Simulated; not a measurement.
**Effect of uniaxial strain ε_zz = −1.00 % on HgTe**

Start from HgTe in the zinc blende structure (space group F-43m, No. 216; a = 6.573 Å). Axes: x, y, z lie along the cube axes.

Modification: uniaxial strain ε_zz = −1.00 %, all other strain components held at zero; the atoms relax in the strained cell.

The values are results of r2SCAN, PAW, 500 eV (scalar-relativistic without spin-orbit coupling), not measurements. Γ-centred 12×12×12 mesh, Fermi–Dirac width 0.05 eV.

The volume per atom falls by 0.35 Å³ (35.49 Å³ → 35.14 Å³) and the space group goes from F-43m (No. 216) to I-4m2 (No. 119). The energy grows by 0.6 meV/atom and the highest filled and lowest empty levels at Γ, which touch in the cubic base, split by about 0.03 eV. The lowest empty band (energy above the highest filled level at Γ, points named in the base's zone) lies at Γ 0.03 eV; L along [1-11] 0.97 eV and the stress (xx, yy, zz, yz, xz, xy; compression positive) is (0.4, 0.4, 0.5, 0.0, 0.0, 0.0) GPa (rough).

With no gap or a tiny one, meshes like the base's 12×12×12 leave anisotropic stresses uncertain by several tenths of a GPa, and small strain energies with them. With Hg and Te present, leaving out spin-orbit coupling can change the band edges. No phonon test of stability was made. The final runs are not spin-polarised. The splitting at Γ is smaller than the width of the smearing and is no gap of the whole crystal: without spin-orbit coupling, the bands cross close to Γ along x and y, so the strained cell stays a semimetal. The zero gap of unstrained HgTe is a property of the material: it is a semimetal with inverted bands, whose edges are held together at Γ by the cubic symmetry.
